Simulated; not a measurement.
A hop of interstitial H in zinc-blende InP, charge state +1

Defect: interstitial H in zinc-blende InP, charge state +1. Method: PBE, PAW (plane waves to 420 eV).

Settings: 64 host sites, the relaxed PBE lattice, one k-point at (0.250, 0.250, 0.250), smearing 0.05 eV, spin-restricted, no image-charge correction. Energies are static. PBE gaps are too small, and in this host the defect's levels may merge with the bands. The charge state is imposed; whether it is stable for some Fermi level was not computed. Sites that were not tried may lie lower.

Barriers: single points on a 2×2×2 k-point mesh shifted by half a step at the bands' geometries.

```
Route                                      Start site over the lowest site run (eV)  Hop (Å)  Forward barrier (eV)  Backward barrier (eV)  Neighbours at the start  Neighbours at the saddle                        Saddle order  Forward, on the band's own sampling (eV)
-----------------------------------------  ----------------------------------------  -------  --------------------  ---------------------  -----------------------  ------------------------  ----------------------------------  ----------------------------------------
a concerted move, in which H travels most                                      0.00     1.69                  0.29                   0.03  In at 2.17; P at 1.43 Å               P at 1.44 Å  not checked, on a symmetry element                                      0.28
```

Paths come from CI-NEB runs.  A band can be held on a symmetry element, so unchecked saddle points there may be too high. A further band (a concerted move, in which H travels most, 1.73 Å) gave 0.41 eV forward on the single k-point but 0.28 eV on the 2×2×2 mesh, so the higher figure is an artefact of sampling. One of its ends is hardly a minimum (the way back has about 0.02 eV or less), so it is not taken as a result. The end of the hop in the table is nearly as shallow (0.03 eV back). A further band (a concerted move, in which H travels most, 1.68 Å) gave 0.32 eV forward on the single k-point, where its equivalent ends wrongly differ in energy, and 0.29 eV both ways on the 2×2×2 mesh. Its path was found on the single k-point, where this false difference may have shifted it, so it is not taken as a result.
